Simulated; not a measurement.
The parent structure is TiS₂ in the CdI2 type structure (space group P-3m1, No. 164; a = 3.410 Å, c = 5.741 Å; layered, stacked along the Cartesian z axis). Axes: x lies along a and z along c of the hexagonal cell.

Computed with r2SCAN+rVV10, no SOC.

One thing is altered: uniaxial stress, 1 GPa compression along z, with the cell and atoms free to relax against it.

Task: Predict the new strain response.

Result: The strain response (xx, yy, zz) comes out as (+0.14, +0.14, −2.15) %.

Beyond what the load breaks, stability against distortions was not tested. The final runs are not spin-polarised.
